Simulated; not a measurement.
CsPbCl3, response to strain

The reference is CsPbCl$_{3}$ in the cubic perovskite structure (space group Pm-3m, No. 221).

```yaml
crystal:
  lattice:
    - [5.73561, 0.00000, 0.00000]
    - [0.00000, 5.73561, 0.00000]
    - [0.00000, 0.00000, 5.73561]
  atoms:
    - { symbol: Cs, position: [0.00000, 0.00000, 0.00000] }
    - { symbol: Pb, position: [0.50000, 0.50000, 0.50000] }
    - { symbol: Cl, position: [0.50000, 0.00000, 0.50000] }
    - { symbol: Cl, position: [0.00000, 0.50000, 0.50000] }
    - { symbol: Cl, position: [0.50000, 0.50000, 0.00000] }
```

Cartesian axes are those of the cell as printed.

Strains are applied to the cell and any free atomic positions relax.

Method: PBE, PAW, 420 eV (no spin-orbit coupling).

Notes on the quantities. energy relative to the base: free energy F.

| variant | band gap | energy relative to the base | volume per atom |
|---|---|---|---|
| base | 2.21 eV | 0 meV/atom | 37.74 Å³ |
| tensor shear ε_xy = +1.67 % | 2.15 eV | +0.7 meV/atom | 37.73 Å³ |
| tensor shear ε_xy = +0.33 % | 2.20 eV | 0.0 meV/atom | 37.74 Å³ |
| tensor shear ε_xy = +1.33 % | ? | +0.4 meV/atom | 37.73 Å³ |
| tensor shear ε_xy = +0.67 % | 2.18 eV | +0.1 meV/atom | 37.74 Å³ |
| tensor shear ε_xy = +1.00 % | 2.17 eV | +0.2 meV/atom | 37.73 Å³ |
| tensor shear ε_xy = +2.00 % | ? | +1.0 meV/atom | 37.72 Å³ |

What belongs in the blanks?


- tensor shear ε_xy = +1.33 %, band gap: 2.16 eV
- tensor shear ε_xy = +2.00 %, band gap: 2.14 eV

With Pb present, leaving out spin-orbit coupling can change the band edges. No phonon test of stability was made. Many cubic perovskites are stable only at high temperature; tilts and polar distortions were not tested. This is not the structure that CsPbCl3 has at room temperature and ambient pressure.
